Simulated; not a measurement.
**What Se vacancy, symmetric start does to SnSe**

Take a 16-atom supercell of SnSe in the GeS type structure (space group Pnma, No. 62; a = 11.492 Å, b = 4.169 Å, c = 4.385 Å; layered, stacked along the Cartesian x axis) at its relaxed geometry as the base.

It is then changed as follows: a neutral Se vacancy, symmetric start, atoms relaxed at fixed cell.

Method: PBE-D3(BJ) (PAW; 420 eV plane waves; no spin-orbit coupling), earlier PAW set. Γ-centred 2×4×4 mesh, Fermi–Dirac width 0.01 eV.

The pressure goes from zero to 0.2 GPa and the energy gained by relaxation amounts to 0.36 eV. The Sn atom nearest to the vacant site, 2.77 Å away at first, moves towards it by about 0.6 Å.

Final structure:

```yaml
crystal:
  lattice:
    - [11.49228, 0.00000, 0.00000]
    - [0.00000, 4.16900, -4.38457]
    - [0.00000, 4.16900, 4.38457]
  atoms:
    - { symbol: Sn, position: [0.11701, 0.07904, 0.17096] }
    - { symbol: Sn, position: [0.12174, 0.57551, 0.67449] }
    - { symbol: Sn, position: [0.38135, 0.07713, 0.66826] }
    - { symbol: Sn, position: [0.38135, 0.58174, 0.17287] }
    - { symbol: Sn, position: [0.87188, 0.92387, 0.79441] }
    - { symbol: Sn, position: [0.87188, 0.45559, 0.32613] }
    - { symbol: Sn, position: [0.66909, 0.91081, 0.33919] }
    - { symbol: Sn, position: [0.61137, 0.41716, 0.83284] }
    - { symbol: Se, position: [0.84953, 0.38467, 0.86533] }
    - { symbol: Se, position: [0.63646, 0.88459, 0.87303] }
    - { symbol: Se, position: [0.63646, 0.37697, 0.36541] }
    - { symbol: Se, position: [0.14132, 0.11187, 0.63828] }
    - { symbol: Se, position: [0.14132, 0.61172, 0.13813] }
    - { symbol: Se, position: [0.35443, 0.10986, 0.14014] }
    - { symbol: Se, position: [0.35783, 0.61330, 0.63670] }
```

In so small a cell the defect repeats every few ångströms: this is an ordered compound, not a dilute defect. A case with no gap was solved on a k-mesh chosen for an insulator, which is coarse for it. The defect started on the symmetric site and kept its symmetry, so it may sit on a saddle. Starting moments died away, wholly or in part, for Se vacancy; another magnetic solution may exist. The defect cell is spin-polarised and ends with 0.0 μB. The D3 term's C6 switches between coordination references near this geometry, which can add small steps to energies.
